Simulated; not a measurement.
Start of a relaxation of hcp Ti (0 0 1) on silicon (1 1 1) (film strained to the substrate, started from cuts of the bulks and a machine-learned relaxation), prepared with a machine-learned potential:

```
CELL_PARAMETERS angstrom
      7.73575     0.00000    -0.01921
      3.86787     6.69935     0.01794
     -1.19666     2.06756    25.33758
ATOMIC_POSITIONS crystal
  Si 0.24121 0.20722 0.03115
  Si 0.78186 0.18738 0.03243
  Si 0.16060 0.56614 0.03397
  Si 0.79568 0.64349 0.03135
  Si 0.27596 0.10254 0.12156
  Si 0.77796 0.10109 0.12234
  Si 0.27103 0.59396 0.12034
  Si 0.77672 0.60112 0.12274
  Si 0.95335 0.75734 0.15428
  Si 0.44832 0.75615 0.14971
  Si 0.95368 0.25673 0.15371
  Si 0.45570 0.25411 0.15397
  Si 0.98473 0.72548 0.24744
  Si 0.48367 0.72515 0.24571
  Si 0.98502 0.22496 0.24722
  Si 0.48503 0.22458 0.24720
  Si 0.66146 0.38170 0.27793
  Si 0.16182 0.38148 0.27816
  Si 0.66117 0.88127 0.27807
  Si 0.16201 0.88166 0.27807
  Si 0.69323 0.35056 0.37147
  Si 0.19307 0.35070 0.37140
  Si 0.69357 0.85130 0.37163
  Si 0.19295 0.85088 0.37153
  Si 0.37010 0.00713 0.40232
  Si 0.87129 0.00745 0.40389
  Si 0.36994 0.50734 0.40227
  Si 0.86972 0.50771 0.40221
  Si 0.40223 0.97578 0.49550
  Si 0.90694 0.97754 0.50013
  Si 0.40181 0.47641 0.49569
  Si 0.89965 0.47856 0.49535
  Si 0.07884 0.63141 0.52746
  Si 0.57721 0.63224 0.52686
  Si 0.08551 0.13991 0.52969
  Si 0.57876 0.13234 0.52707
  Si 0.11393 0.53496 0.61834
  Si 0.56428 0.55606 0.61676
  Si 0.19372 0.17587 0.61540
  Si 0.55872 0.09700 0.61868
  Ti 0.31947 0.61709 0.68676
  Ti 0.89076 0.81673 0.67687
  Ti 0.32268 0.26013 0.69795
  Ti 0.89074 0.45066 0.67441
  Ti 0.09872 0.03064 0.69230
  Ti 0.68179 0.24894 0.68775
  Ti 0.50735 0.84958 0.67493
  Ti 0.17149 0.77298 0.77796
  Ti 0.73506 0.92840 0.77125
  Ti 0.04725 0.49400 0.77136
  Ti 0.62315 0.61010 0.76525
  Ti 0.90926 0.19483 0.78025
  Ti 0.48088 0.33658 0.78702
  Ti 0.34101 0.02442 0.78299
  Ti 0.44532 0.55634 0.86886
  Ti 0.01399 0.71873 0.86665
  Ti 0.30381 0.25600 0.87688
  Ti 0.87001 0.41299 0.86231
  Ti 0.17929 0.97678 0.87171
  Ti 0.73057 0.13756 0.88441
  Ti 0.61833 0.82240 0.87832
  Ti 0.25237 0.71444 0.95694
  Ti 0.84455 0.89241 0.97461
  Ti 0.03016 0.48262 0.95176
  Ti 0.66988 0.49617 0.96203
  Ti 0.03164 0.12700 0.96347
  Ti 0.45992 0.29385 0.97348
  Ti 0.46212 0.92556 0.97283
```

Method: PBE (plane waves to 420 eV, PAW). Spin–orbit coupling is left out; the runs are not spin-polarised. Its k-point mesh 4×4×1, Fermi–Dirac width 0.05 eV.

Held fixed: cell quantities a, b, gamma; free forces relaxed under 0.04 eV/Å.

Task: What does it relax into, and how much energy is released?

Result: The energy falls by 2.282 eV, and the end has space group P1.

```
CELL_PARAMETERS angstrom
      7.73556     0.00010    -0.05729
      3.86769     6.69946    -0.02006
     -1.32055     1.99462    25.64800
ATOMIC_POSITIONS crystal
  Si 0.27915 0.21303 0.03805
  Si 0.70192 0.05259 0.03788
  Si 0.17914 0.58333 0.03392
  Si 0.78046 0.67108 0.03331
  Si 0.27778 0.10512 0.12495
  Si 0.76827 0.08762 0.12635
  Si 0.26748 0.59357 0.12346
  Si 0.77654 0.60111 0.12311
  Si 0.95365 0.74955 0.15918
  Si 0.44785 0.75659 0.15058
  Si 0.94705 0.25505 0.15129
  Si 0.45174 0.25708 0.15967
  Si 0.98541 0.72486 0.25004
  Si 0.48163 0.72778 0.24519
  Si 0.98178 0.22649 0.24560
  Si 0.48470 0.22750 0.25043
  Si 0.66134 0.38563 0.27844
  Si 0.16011 0.38265 0.27879
  Si 0.66034 0.88343 0.27856
  Si 0.16131 0.88439 0.27833
  Si 0.69239 0.35401 0.37110
  Si 0.19340 0.35699 0.37073
  Si 0.69335 0.85622 0.37096
  Si 0.19230 0.85528 0.37116
  Si 0.36825 0.01475 0.39945
  Si 0.87205 0.01185 0.40435
  Si 0.37181 0.51313 0.40385
  Si 0.86891 0.51222 0.39914
  Si 0.40002 0.98997 0.49030
  Si 0.90583 0.98305 0.49896
  Si 0.40652 0.48447 0.49814
  Si 0.90186 0.48261 0.48990
  Si 0.07595 0.63450 0.52459
  Si 0.58521 0.65190 0.52315
  Si 0.08625 0.14608 0.52604
  Si 0.57703 0.13845 0.52639
  Si 0.07594 0.52618 0.61152
  Si 0.65030 0.68613 0.61175
  Si 0.17500 0.15610 0.61555
  Si 0.57270 0.06867 0.61618
  Ti 0.39356 0.59111 0.67339
  Ti 0.91944 0.75113 0.68501
  Ti 0.28647 0.30009 0.69088
  Ti 0.85990 0.42547 0.68857
  Ti 0.09718 0.01319 0.69611
  Ti 0.68711 0.18629 0.69585
  Ti 0.49430 0.88847 0.68799
  Ti 0.19793 0.73933 0.76962
  Ti 0.74769 0.90464 0.77590
  Ti 0.04765 0.46951 0.77821
  Ti 0.61164 0.60832 0.76967
  Ti 0.90671 0.17489 0.78568
  Ti 0.47972 0.33380 0.78020
  Ti 0.32345 0.04437 0.78070
  Ti 0.44710 0.56442 0.86375
  Ti 0.03001 0.69498 0.86872
  Ti 0.30606 0.27013 0.87122
  Ti 0.87444 0.40552 0.86928
  Ti 0.15589 0.00008 0.87978
  Ti 0.74236 0.13110 0.87977
  Ti 0.60584 0.83495 0.87350
  Ti 0.25624 0.72593 0.95321
  Ti 0.85905 0.85112 0.96145
  Ti 0.06758 0.43913 0.95868
  Ti 0.66658 0.55328 0.95357
  Ti 0.95947 0.14837 0.97607
  Ti 0.49449 0.31350 0.96088
  Ti 0.43343 0.98857 0.96433
```
